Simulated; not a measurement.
MgO under load (space group Fm-3m), the program with PBE, rigid bands. Condition of this run: hydrostatic pressure of -6 GPa (compression positive) (the target of the relaxation). Band gap 4.34 eV, N_c = 5.06e18 cm⁻³ and N_v = 3.17e20 cm⁻³ at 300 K, conductivity masses of 0.342 mₑ (electrons) and 2.38 mₑ (holes). Take k_BT = 0.02585 eV.

Problem. A film of it is 2 nm thick. Estimate the confinement energies in an infinite well.

Solution. ħ²π²/(2m t²) = 0.376 eV·nm²/(m/mₑ × t²) gives 275 meV for electrons and 39.5 meV for holes, so the gap would widen to about 4.65 eV. Finite barriers and nonparabolic bands lower this, and with several valleys or bands the heaviest mass along the normal sets the lowest level, not this average.

Problem. What thermal injection velocity √(2k_BT/πm) limits a ballistic channel?

Solution. 9.20e6 cm/s for electrons and 3.49e6 cm/s for holes, a ratio of √(m_h/m_e) = 2.64, for dilute carriers.

Problem. Find the intrinsic carrier density and the intrinsic Fermi level.

Solution. n_i = √(N_c N_v) exp(−E_g/2k_BT) = 4.01e19 × exp(−83.94) = 1.4e-17 cm⁻³. The level lies (k_BT/2) ln(N_v/N_c) = 53 meV from mid-gap (positive towards the conduction band). Each 0.1 eV added to the gap lowers n_i by a factor of 6.9.

Rigid bands with the computed gap; masses take one relaxation time for all states. Spin-orbit coupling is left out. Geometry: cell and atoms relaxed with PBEsol.
